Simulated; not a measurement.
CsPbCl3, response to strain

Consider CsPbCl3 in the cubic perovskite structure (space group Pm-3m, No. 221; a = 5.7356 Å). Axes: x, y, z lie along the cube axes.

Strains are applied to the cell and any free atomic positions relax; under biaxial strain the out-of-plane vector relaxes too.

All numbers come from PBE (plane waves to 420 eV, PAW, no spin-orbit coupling).

Candidates:
(a) biaxial strain +1.00 %, plane normal [111], relaxed out of plane
(b) biaxial strain +1.50 %, plane normal [111], relaxed out of plane
(c) biaxial strain +0.50 %, plane normal [111], relaxed out of plane

**Question.** Order them by out-of-plane strain, lowest first.

**Answer.** (b) biaxial strain +1.50 %, plane normal [111], relaxed out of plane (-1.89 %), (a) biaxial strain +1.00 %, plane normal [111], relaxed out of plane (-1.27 %), (c) biaxial strain +0.50 %, plane normal [111], relaxed out of plane (-0.64 %)

Stability against distortions was not tested. Many cubic perovskites are stable only at high temperature; tilts and polar distortions were not tested. This is not the structure that CsPbCl3 has at room temperature and ambient pressure.

The program is a first-principles code.
